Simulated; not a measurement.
A periodic cell of AlN (wurtzite) whose third vector is tilted, so that it holds one planar fault; atoms relaxed along the normal.

```
CELL_PARAMETERS angstrom
      3.13015     0.00000     0.00000
      0.00000     5.01832     0.00000
      2.60846     0.00000    16.26477
ATOMIC_POSITIONS crystal
  Al 0.45389 0.00097 0.05533
  N  0.71216 0.11945 0.94541
  Al 0.71277 0.50097 0.94467
  N  0.45450 0.61945 0.05459
  Al 0.25996 0.00097 0.88805
  N  0.90655 0.11945 0.11214
  Al 0.90670 0.50097 0.11195
  N  0.26012 0.61945 0.88786
  Al 0.17568 0.00097 0.38919
  N  0.26809 0.11945 0.27830
  Al 0.26817 0.50097 0.27820
  N  0.17572 0.61945 0.38914
  Al 0.81429 0.00097 0.22285
  N  0.62954 0.11945 0.44455
  Al 0.62958 0.50097 0.44451
  N  0.81437 0.61945 0.22275
  Al 0.89850 0.00097 0.72180
  N  0.99095 0.11945 0.61086
  Al 0.99099 0.50097 0.61081
  N  0.89858 0.61945 0.72170
  Al 0.53709 0.00097 0.55549
  N  0.35230 0.11945 0.77725
  Al 0.35238 0.50097 0.77715
  N  0.53713 0.61945 0.55545
```

k-points: Γ-centred 8×5×2 mesh; occupations: Fermi-Dirac, 0.050 eV; spin polarisation not allowed. No spin-orbit coupling.

Q: By how much is the crystal slipped, and what fault energy does the program with PBE give against the unslipped cell?

A: On the prismatic {10-10} plane the upper crystal moved by 10/12 of 1/3<11-20>, a shift of (2.61, 0.00) Å; the fault energy is 563 mJ/m² at the held height of the stack.
